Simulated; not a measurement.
# Short convergence ladders for a (001) slab of KCl (cut from a parent of space group no. 225; 8 atoms in the cell)

```
CELL_PARAMETERS angstrom
      4.43436     0.00000     0.00000
     -4.43436     4.43436     0.00000
      0.00000     0.00000    23.40668
ATOMIC_POSITIONS crystal
  Cl 0.00000 0.50000 0.43302
  Cl 0.00000 0.00000 0.29906
  Cl 0.00000 0.50000 0.70094
  Cl 0.00000 0.00000 0.56698
  K  0.00000 0.00000 0.43302
  K  0.00000 0.50000 0.29906
  K  0.00000 0.00000 0.70094
  K  0.00000 0.50000 0.56698
```

Base method: PBE (plane waves, PAW).

Base settings: basis.ecutwfc = 30.9 Ry; kpoints.mp_grid.grid = 7 7 1; hamiltonian.xc = pbe; hamiltonian.pseudopotentials = {kind: paw} (the program's default PAW files); scf.occupations.method = fermi_dirac; scf.occupations.width = 0.0015 Ry.

The count of work is k-points × plane waves × bands × iterations; it is no time. 

**The k-point mesh**

Only quantities that move along the ladder and can be compared are tabulated.

| kpoints.mp_grid.grid | free energy less the last step's (meV/atom) | largest difference of a force vector from the last step's (eV/Å) | gap on the mesh (eV) | count of work / last |
|---|---|---|---|---|
| 2 2 1 | 14.29 | 0.008 | 4.957 | 0.045 |
| 3 3 1 | 0.60 | 0.000 | 4.978 | 0.045 |
| 4 4 1 | 0.04 | 0.000 | 4.979 | 0.091 |
| 5 5 1 | 0.00 | 0.000 | 4.980 | 0.091 |
| 6 6 1 | 0.00 | 0.000 | 4.980 | 0.15 |
| 7 7 1 | 0.00 | 0.000 | 4.980 | 0.15 |
| 8 8 1 | 0.00 | 0.000 | 4.980 | 0.23 |
| 9 9 1 | 0.00 | 0.000 | 4.980 | 0.23 |
| 10 10 1 | 0.00 | 0.000 | 4.980 | 0.32 |
| 12 12 1 | 0.00 | 0.000 | 4.980 | 0.42 |
| 14 14 1 | 0.00 | 0.000 | 4.980 | 0.55 |
| 17 17 1 | 0.00 | 0.000 | 4.980 | 0.68 |
| 20 20 1 | 0.00 | 0.000 | 4.980 | 1.0 |

Coarsest kpoints.mp_grid.grid that holds the forces within 0.005 eV/Å of the last step, with all finer ones: 3 3 1, at 0.045 of the last step's count of work; the step before is off by 0.008 eV/Å.

Coarsest kpoints.mp_grid.grid that holds the free energy within 5 meV/atom of the last step, with all finer ones: 3 3 1, at 0.045 of the last step's count of work; the step before is off by 14 meV/atom.

**The depth of the slab**

On a (001) slab of KCl (cut from a parent of space group no. 225; 4 atoms in the cell), and deeper slabs.

The mesh stays at the base's, so the ladder's end is converged at best in this setting alone.

Only quantities that move along the ladder and can be compared are tabulated.

| atoms | gap on the mesh (eV) | count of work / last |
|---|---|---|
| 4 | 4.886 | 0.081 |
| 8 | 4.980 | 0.22 |
| 12 | 5.015 | 0.42 |
| 16 | 5.031 | 0.68 |
| 20 | 5.038 | 1.0 |

Smallest size that holds the gap on the mesh within 0.02 eV of the last step, with all finer ones: 16; the step before is off by 0.023 eV.

On the base run: the starting cell has typed, rounded lattice constants, without a prior relaxation at this level. The slab is cut from that crystal, and its faces are unrelaxed. Its lattice was rescaled by up to half a per cent. Spin polarisation is off, which suits this closed-shell, non-polar ionic surface; a gap of a slab can lie between surface states.

Keys are those of the program.
